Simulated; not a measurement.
The parent structure is SnSe$_{2}$ in the CdI2 type structure (space group P-3m1, No. 164; a = 3.8402 Å, c = 6.0066 Å; layered, stacked along the Cartesian z axis). Axes: x lies along a and z along c of the hexagonal cell.

Structures relaxed with plane-wave PAW DFT at the PBE-D3(BJ) level (unnamed code 420 eV), scalar-relativistic without spin-orbit coupling.

Base:

Simulated powder pattern, Cu Kα1, λ = 1.54056 Å (kinematic, ideal powder, no thermal factors, no anomalous dispersion; the 14 strongest lines at most, above 2 %, up to 2θ = 90°):

| 2θ (°) | I/Imax (%) | hkl |
|---|---|---|
| 14.74 | 30 | (001) |
| 30.70 | 100 | (011) |
| 40.43 | 53 | (102) |
| 47.30 | 33 | (110) |
| 49.82 | 7.8 | (111) |
| 53.37 | 16 | (103) |
| 57.46 | 16 | (201) |
| 63.94 | 13 | (022) |
| 67.54 | 7.7 | (113) |
| 74.05 | 5.9 | (023) |
| 77.52 | 14 | (121) |
| 81.26 | 12 | (114) |
| 83.26 | 13 | (212) |
| 85.96 | 5.9 | (015) |

It is then changed as follows: the cell is stretched by 1.50 % along z with no lateral relaxation, atoms relaxed at fixed cell.

**Question.** How do the reflections move or split?

**Answer.** 
Simulated powder pattern, Cu Kα1, λ = 1.54056 Å (kinematic, ideal powder, no thermal factors, no anomalous dispersion; the 14 strongest lines at most, above 2 %, up to 2θ = 90°):

| 2θ (°) | d (Å) | I/Imax (%) | hkl |
|---|---|---|---|
| 14.52 | 6.097 | 33 | (001) |
| 30.60 | 2.920 | 100 | (011) |
| 40.09 | 2.247 | 54 | (102) |
| 47.30 | 1.920 | 33 | (110) |
| 49.74 | 1.831 | 8.4 | (111) |
| 52.74 | 1.734 | 17 | (103) |
| 57.39 | 1.604 | 16 | (201) |
| 63.70 | 1.460 | 14 | (022) |
| 67.00 | 1.396 | 6.9 | (113) |
| 73.53 | 1.287 | 6.4 | (023) |
| 77.46 | 1.231 | 13 | (121) |
| 80.37 | 1.194 | 13 | (114) |
| 83.04 | 1.162 | 13 | (212) |
| 84.57 | 1.145 | 6.0 | (015) |

The indices refer to the base's conventional cell; one index is shown for lines that coincide.

The cells carry an imposed strain or load. No phonon test of stability was made.
